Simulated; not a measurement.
C (R-3m, No. 166, 4 atoms in the cell; start mp-2516584; another form than the element's usual one)

Method: LDA (plane waves, PAW).

Numerical settings: plane-wave cutoff 520 eV, 16×16×16 k mesh, Fermi–Dirac smearing 0.01 eV, scalar-relativistic PAW data made under PBE.

Cell (relaxed at this level):

```
CELL_PARAMETERS angstrom
      1.22223     0.70565     6.93964
     -1.22223     0.70565     6.93964
      0.00000    -1.41131     6.93964
ATOMIC_POSITIONS crystal
  C  0.92003 0.92003 0.92003
  C  0.07997 0.07997 0.07997
  C  0.25334 0.25334 0.25334
  C  0.74666 0.74666 0.74666
```

| Property | Result |
|---|---|
| band gap | none: the cell is a stack of flat graphene layers, a semimetal whose bands cross near K; the 16×16×16 mesh misses the crossings and shows a false gap of 0.44 eV |
| Γ–Γ gap | 6.50 eV |
| bulk modulus | 22.9 GPa |

Note: the relaxation could not lower the start's symmetry, so the cell can be a saddle point above a distorted one; the bulk modulus is −V dP/dV from two relaxed cells at ±2 % in volume.

The computed numbers hold no vibrational or temperature effects.

A start named mp-… is a Materials Project structure, which need not be a measured phase.

The program is a first-principles code.
